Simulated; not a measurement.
Terminations of the (111) surface of fcc Pt, measured from the surface 'clean 1x1'. Atoms come from or go to: Br: ½ Br2(g), C: graphite, F: ½ F2(g), Ga: alpha gallium, La: fcc La, Os: hcp Os, Pd: fcc Pd, Pt: fcc Pt, Rh: fcc Rh, S: ⅛ S8(g), Sc: hcp Sc, Ti: hcp Ti. ΔE is the energy of forming the row's surface from that one (negative: more stable at these reservoirs); the vacuum level's shift is aligned on the shared bottom. No zero-point or thermal terms. These are constructed structures in small cells; real faces may alloy, dewet or reconstruct in larger ones, and not all known structures of the face are among them. Slabs of about 11 Å with all that they carry, Fermi-Dirac smearing of 0.1 eV. Bottom of the slabs: a bare face, its two planes held. Relaxed from the named starts with such symmetry as they have, on meshes of like density; energies extrapolated to zero smearing; no spin-orbit coupling, no U. Spin-polarised runs, if any, are marked in brackets, and their order is one that fits the cell; the others ran without spin. A dash marks a value that is undefined for that row (no clear gap, or no work function of a gapped slab) or was not read reliably on its mesh.

Calculation: PBE (plane waves to 420 eV, PAW).

```tsv
surface	atoms added per 1x1	ΔE per 1x1 (eV)	shift of the vacuum level (eV)	work function (eV)
a layer of Ti in place of the third plane	-1 Pt, +1 Ti	-1.87	0.14	5.87
a layer of Ga in place of the second plane	+1 Ga, -1 Pt	-1.20	-0.80	4.93
a layer of Pd in place of the second plane	+1 Pd, -1 Pt	-0.12	0.01	5.70
(√3x√3)R30°, one Pt adatom	+0.333 Pt	0.41	-1.24	4.45
(√3x√3)R30° surface alloy, La on one Pt site of the top plane	+0.333 La, -0.333 Pt	-1.23	-3.40	2.29
(√3x√3)R30° layer of C, one a cell, on the site that continues the host's stacking	+0.333 C	…	0.00	5.68
(√3x√3)R30° layer of S, one a cell, on the site that continues the host's stacking	+0.333 S	-0.61	-0.66	5.03
a layer of Rh in place of the third plane	-1 Pt, +1 Rh	…	-0.07	5.63
a pseudomorphic layer of Os in the other hollow	+1 Os	1.08	-0.10	5.58
(√3x√3)R30° layer of Br, one a cell, on the site that continues the host's stacking	+0.333 Br	…	-0.77	4.92
(√3x√3)R30° layer of F, one a cell, on the site that continues the host's stacking	+0.333 F	-0.50	0.97	6.66
a pseudomorphic layer of Sc in the other hollow	+1 Sc	-0.41	-1.62	4.05
```

Question: Fill in the missing entries.

Answer: 
- (√3x√3)R30° layer of C, one a cell, on the site that continues the host's stacking, ΔE per 1x1 (eV): 0.29
- a layer of Rh in place of the third plane, ΔE per 1x1 (eV): -0.05
- (√3x√3)R30° layer of Br, one a cell, on the site that continues the host's stacking, ΔE per 1x1 (eV): -0.39
